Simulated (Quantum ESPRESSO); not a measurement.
**Relaxation of cell and atoms of LiMg (Pm-3m, 2 atoms in the cell) at several settings**

```yaml
crystal:
  lattice:
    - [3.41533, 0.00000, 0.00000]
    - [0.00000, 3.41533, 0.00000]
    - [0.00000, 0.00000, 3.41533]
  atoms:
    - { symbol: Li, position: [0.00000, 0.00000, 0.00000] }
    - { symbol: Mg, position: [0.50000, 0.50000, 0.50000] }
```

Base: PBEsol, PseudoDojo standard norm-conserving (PBESOL) pseudopotentials (Quantum ESPRESSO). Its settings: ecutwfc = 85 Ry; occupations = smearing; smearing = marzari-vanderbilt; degauss = 0.0147 Ry; potentials = {Li: Li.upf, Mg: Mg.upf}; K_POINTS = automatic 8 8 8 0 0 0; conv_thr = 1e-10 Ry; mixing_beta = 0.4. Starting volume 19.92 Å³ per atom.

Each line gives the change from the base single point and the result:

- calculation: scf → vc-relax; tprnfor: true → default; tstress: true → default; potentials: PseudoDojo standard norm-conserving (LDA) [DFT, LDA (PW92), plane waves, PseudoDojo standard norm-conserving (LDA) pseudopotentials]: pressure 0.02 GPa; final cell a = 3.356 Å, b = 3.356 Å, c = 3.356 Å, α = 90.00°, β = 90.00°, γ = 90.00°; final volume per atom 18.90 Å³; relaxation steps 4.
- calculation: scf → vc-relax; tprnfor: true → default; tstress: true → default; ecutwfc: 85 Ry → 51 Ry: pressure -85.81 GPa; final cell a = 3.071 Å, b = 3.071 Å, c = 3.071 Å, α = 90.00°, β = 90.00°, γ = 90.00°; final volume per atom 14.49 Å³; relaxation steps 4; free energy against the base single point 1766.2 meV/atom. This is no true equilibrium: 51 Ry is too low for these potentials, and the cell shrank falsely with the plane waves of the starting cell held fixed. The pressure and energy are from a last single point with the basis rebuilt for the final cell, and the large pressure left shows the failure.
- calculation: scf → vc-relax; tprnfor: true → default; tstress: true → default; press: default → 100 kbar: pressure 9.99 GPa; final cell a = 3.150 Å, b = 3.150 Å, c = 3.150 Å, α = 90.00°, β = 90.00°, γ = 90.00°; final volume per atom 15.63 Å³; relaxation steps 5; free energy against the base single point 109.7 meV/atom.

The starting cell comes from a database of computed structures (which also holds hypothetical and non-ambient phases and stackings), without a prior relaxation at this level.
